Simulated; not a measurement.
YN: response to strain

The reference is YN in the rock salt structure (space group Fm-3m, No. 225; a = 4.856 Å). Axes: x, y, z lie along the cube axes.

Strains are applied to the cell and any free atomic positions relax; under biaxial strain the out-of-plane vector relaxes too.

All numbers come from Kohn–Sham DFT with the PBEsol functional, run with PAW and 420 eV plane waves, without spin-orbit coupling.

Q: Only one of these keeps a band gap. Which?
A. biaxial strain −3.46 %, plane normal [110], relaxed out of plane
B. uniaxial strain ε_xx = −2.13 %
C. uniaxial strain ε_yy = −5.35 %
D. isotropic strain +4.92 %

A: D, isotropic strain +4.92 %. Computed: biaxial strain −3.46 %, plane normal [110], relaxed out of plane: zero; uniaxial strain ε_yy = −5.35 %: zero; uniaxial strain ε_xx = −2.13 %: zero; isotropic strain +4.92 %: 0.30 eV

A case with no gap was solved on a k-mesh chosen for an insulator, which is coarse for it. No phonon test of stability was made. The base started in P3_121 and relaxed to Fm-3m at this level. The final runs are not spin-polarised. A zero or small gap of YN can be the functional's error rather than a property of the material.
